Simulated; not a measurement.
Rutile MgH2 was calculated with PBE (plane waves, PAW).

A relaxed, unreconstructed slab of the (101) face has 36 atoms, two equal faces of 24.505 Å² each and an energy of -23471.4070 eV. A bulk cell of 12 atoms with the same orientation and in-plane k mesh has -7824.3841 eV. Energies are extrapolated to zero smearing.

Run with plane-wave cutoff 500 eV, 6×6×1 k mesh (along the axes of the cell as run), gaussian smearing 0.02 eV, scalar-relativistic PAW data made under PBE.

Worked out: γ = (E_slab − N E_bulk per atom)/2A = [-23471.4070 − 36 × (-7824.3841/12)]/(2 × 24.505) = 0.0356 eV/Å². With 16.022 J/m² per eV/Å² this is 0.57 J/m², or 0.87 eV per surface cell and face.

The program is a code for electronic structure.
